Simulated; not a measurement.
Start of a relaxation of MoTe2 on MgO(111):OH-slab (MoTe2 trigonal-prismatic (1H); layers strained to one cell):

```xyz
45
Lattice="6.0852 0.0000 0.0000 -3.0426 5.2699 0.0000 0.0000 0.0000 33.3950" Properties=species:S:1:pos:R:3 pbc="T T T"
H      0.0000     1.7567     9.0000
H     -1.5213     4.3916     9.0000
H      3.0426     1.7567     9.0000
H      1.5213     4.3916     9.0000
O      0.0000     1.7567     9.9700
O     -1.5213     4.3916     9.9700
O      3.0426     1.7567     9.9700
O      1.5213     4.3916     9.9700
Mg     1.5213     0.8783    11.1925
Mg     0.0000     3.5133    11.1925
Mg     4.5639     0.8783    11.1925
Mg     3.0426     3.5133    11.1925
O      0.0000     0.0000    12.4149
O     -1.5213     2.6350    12.4149
O      3.0426     0.0000    12.4149
O      1.5213     2.6350    12.4149
Mg     0.0000     1.7567    13.6374
Mg    -1.5213     4.3916    13.6374
Mg     3.0426     1.7567    13.6374
Mg     1.5213     4.3916    13.6374
O      1.5213     0.8783    14.8599
O      0.0000     3.5133    14.8599
O      4.5639     0.8783    14.8599
O      3.0426     3.5133    14.8599
Mg     0.0000     0.0000    16.0823
Mg    -1.5213     2.6350    16.0823
Mg     3.0426     0.0000    16.0823
Mg     1.5213     2.6350    16.0823
O      0.0000     1.7567    17.3048
O     -1.5213     4.3916    17.3048
O      3.0426     1.7567    17.3048
O      1.5213     4.3916    17.3048
H      0.0000     1.7567    18.2748
H     -1.5213     4.3916    18.2748
H      3.0426     1.7567    18.2748
H      1.5213     4.3916    18.2748
Te     5.0710     1.7567    20.7748
Te     2.0284     0.0000    20.7748
Te     2.0284     3.5133    20.7748
Mo     0.0000     0.0000    22.5848
Mo     0.0000     3.5133    22.5848
Mo     3.0426     1.7567    22.5848
Te     5.0710     1.7567    24.3948
Te     2.0284     0.0000    24.3948
Te     2.0284     3.5133    24.3948
```

The numbers are results of PBE+D3(BJ) (plane waves to 420 eV, PAW), not measurements. Scalar-relativistic, without spin–orbit coupling; the runs are not spin-polarised. Its k-point mesh 6×6×1, Fermi–Dirac width 0.01 eV. A dipole correction is on.

Held fixed: the whole cell; free forces relaxed under 0.02 eV/Å.

Task: What does it relax into, and how much energy is released?

Result: The energy falls by 1.323 eV, and the end has space group P3, which the start had and the run cannot lower; the largest move of an atom within the cell is 0.228 Å (H1).

```xyz
45
Lattice="6.0852 0.0000 0.0000 -3.0426 5.2699 0.0000 0.0000 0.0000 33.3950" Properties=species:S:1:pos:R:3 pbc="T T T"
H      0.0000     1.7564     9.2282
H     -1.5215     4.3918     9.2282
H      3.0426     1.7566     9.2282
H      1.5215     4.3917     9.2282
O      0.0000     1.7566    10.1897
O     -1.5214     4.3917    10.1897
O      3.0426     1.7566    10.1897
O      1.5214     4.3917    10.1897
Mg     1.5213     0.8783    11.2449
Mg     0.0000     3.5133    11.2447
Mg     4.5639     0.8783    11.2449
Mg     3.0426     3.5133    11.2449
O      0.0000     0.0000    12.4658
O     -1.5213     2.6349    12.4650
O      3.0425     0.0000    12.4650
O      1.5213     2.6350    12.4650
Mg     0.0001     1.7572    13.6764
Mg    -1.5209     4.3913    13.6764
Mg     3.0426     1.7566    13.6758
Mg     1.5208     4.3914    13.6764
O      1.5222     0.8791    14.8863
O      0.0000     3.5133    14.8858
O      4.5628     0.8787    14.8863
O      3.0429     3.5121    14.8863
Mg     0.0000     0.0000    16.1036
Mg    -1.5204     2.6319    16.1066
Mg     3.0395     0.0008    16.1066
Mg     1.5235     2.6372    16.1066
O      0.0071     1.7562    17.1502
O     -1.5253     4.3857    17.1502
O      3.0426     1.7566    17.1649
O      1.5181     4.3980    17.1502
H     -0.0063     1.7553    18.1126
H     -1.5193     4.3978    18.1126
H      3.0426     1.7566    18.1273
H      1.5256     4.3868    18.1126
Te     5.0686     1.7567    20.6255
Te     2.0296     0.0021    20.6255
Te     2.0296     3.5112    20.6255
Mo     0.0000     0.0000    22.4378
Mo     0.0000     3.5133    22.4378
Mo     3.0426     1.7566    22.4379
Te     5.0718     1.7566    24.2514
Te     2.0280    -0.0007    24.2514
Te     2.0280     3.5140    24.2514
```
